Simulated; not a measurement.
# BaAlO3 (model structure, started from the PbTiO3 type, P4mm, No. 99, 5 atoms in the cell)

These are r²SCAN (PAW) values and carry that method's errors.

Settings: plane-wave cutoff 560 eV, 14×14×14 k mesh, Fermi–Dirac smearing 0.05 eV, no spin polarisation, scalar-relativistic PAW data made under PBE.

Cell (relaxed at this level):

Space group P4mm (No. 99); a = 3.667 Å, b = 3.667 Å, c = 4.908 Å, α = 90.00°, β = 90.00°, γ = 90.00°

| atom | site | symmetry | x | y | z |
|---|---|---|---|---|---|
| Al | 1b | 4mm | 0.5000 | 0.5000 | 0.6014 |
| Ba | 1a | 4mm | 0.0000 | 0.0000 | 0.0851 |
| O | 2c | 2mm. | 0.0000 | 0.5000 | 0.5193 |
| O | 1b | 4mm | 0.5000 | 0.5000 | 0.9650 |

- band gap = zero (no gap)
- bulk modulus = 57.1 GPa

Note: the bulk modulus is −V dP/dV from two relaxed cells at ±2 % in volume; the relaxation could raise the start's symmetry but not lower it, so the cell can be a saddle point.

The cell has an odd number of electrons, which leaves a hole in the O 2p bands. Such a hole can carry a magnetic moment, which was not tried here.

Spin–orbit coupling is not included; it can slightly shift volumes and moduli.

Static lattice: no zero-point or thermal effects.

A model structure was made by putting elements into a prototype or built by hand; it is no filed structure, need not be a known phase, and can be a saddle point held by its symmetry.
